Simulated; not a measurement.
Pressure series in Ge2Sb2Te5

The parent structure is Ge2Sb2Te5 (space group P-3m1, No. 164; a = 4.267 Å, c = 17.621 Å).

Cell and atoms are relaxed at each pressure.

Level of theory: r2SCAN (PAW, no spin-orbit coupling), earlier PAW set.

| change | c/a ratio | lattice parameter a | band gap |
|---|---|---|---|
| base | 4.129 | 4.267 Å | 0.52 eV |
| pressure 0.9 GPa | [?] | 4.244 Å | 0.35 eV |
| pressure 2.1 GPa | 4.035 | [?] | 0.15 eV |
| pressure 4.5 GPa | [?] | 4.164 Å | zero |
| pressure 9 GPa | [?] | 4.077 Å | zero |
| pressure 15 GPa | 4.057 | 3.968 Å | zero |
| pressure 22.5 GPa | 4.176 | 3.844 Å | zero |
| pressure 30 GPa | 4.484 | 3.676 Å | zero |

### Question
Fill in the withheld entries from the trend.

### Answer

- pressure 0.9 GPa, c/a ratio: 4.071
- pressure 2.1 GPa, lattice parameter a: 4.215 Å
- pressure 4.5 GPa, c/a ratio: 4.001
- pressure 9 GPa, c/a ratio: 4.000

A case with no gap was solved on a k-mesh chosen for an insulator, which is coarse for it. Spin-orbit coupling, missing from the scalar runs, can matter with Sb and Te. Load acts through the strain it causes; cell and atoms are relaxed under it. Whether these cells are dynamically stable was not tested. Competing high-pressure phases were not computed. All final runs are without spin polarisation. A zero or small gap of Ge2Sb2Te5 under pressure 2.1 GPa, Ge2Sb2Te5 under pressure 4.5 GPa, Ge2Sb2Te5 under pressure 9 GPa and Ge2Sb2Te5 under pressure 15 GPa can be the functional's error rather than a property of the material.
